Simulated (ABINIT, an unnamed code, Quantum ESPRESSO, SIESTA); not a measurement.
BaZrO3 (Pm-3m, 5 atoms in the cell) computed with different codes at matched settings

Self-consistent single point.

```
CELL_PARAMETERS angstrom
      4.21239     0.00000     0.00000
      0.00000     4.21239     0.00000
      0.00000     0.00000     4.21239
ATOMIC_POSITIONS crystal
  Ba 0.00000 0.00000 0.00000
  Zr 0.50000 0.50000 0.50000
  O  0.50000 0.00000 0.50000
  O  0.00000 0.50000 0.50000
  O  0.50000 0.50000 0.00000
```

Shared settings, as the unnamed code writes them: kpoints.mp_grid.grid = 3 3 3; scf.occupations.method = fermi_dirac; scf.occupations.width = 0.05 eV. Potentials and cutoffs stand in the table.

| code | model | pressure (GPa) | cutoff |
|---|---|---|---|
| unnamed code | PBEsol, PAW files made with PBE | -3.67 | default |
| ABINIT | PBEsol, norm-conserving pseudopotentials (PseudoDojo nc-sr-04 PBEsol standard) | -3.58 | 1143 eV |
| Quantum ESPRESSO | PBEsol, PseudoDojo standard norm-conserving (PBESOL) pseudopotentials | -3.57 | 85 Ry |
| SIESTA | GGA PBEsol, numerical atomic orbitals DZP, PseudoDojo PBEsol standard norm-conserving potentials (rewritten from UPF to PSML) | 0.91 | grid 300 Ry |

The spread over the programs that give each value: pressure within 4.58 GPa.

SIESTA uses small atom-centred bases, whose incompleteness enters pressures, forces and empty levels differently from a plane-wave cutoff. The unnamed code's pressure is given at a fixed set of plane waves, as the other plane-wave codes print theirs; with its correction for the finite basis it is -3.34 GPa (the shift of 0.33 GPa shows how far the cutoff is from converged). In the pressure, SIESTA (by 4.49) lies more than 1 GPa from the median of the plane-wave programs.

This mesh misses zone-boundary points where a band edge of such crystals can lie, so no gaps are given.

On the base mesh (8 8 8) the same programs gave: the unnamed code pressure -3.83 GPa; Quantum ESPRESSO pressure -3.75 GPa; ABINIT pressure -3.76 GPa; SIESTA pressure 0.75 GPa.

The starting cell comes from a database of computed structures (which also holds hypothetical and non-ambient phases and stackings), without a prior relaxation at this level.

Left out of this page: GPAW, Elk and FLEUR (not drawn, or without a comparable value); CP2K (on another mesh).

Keys are those of the unnamed code.
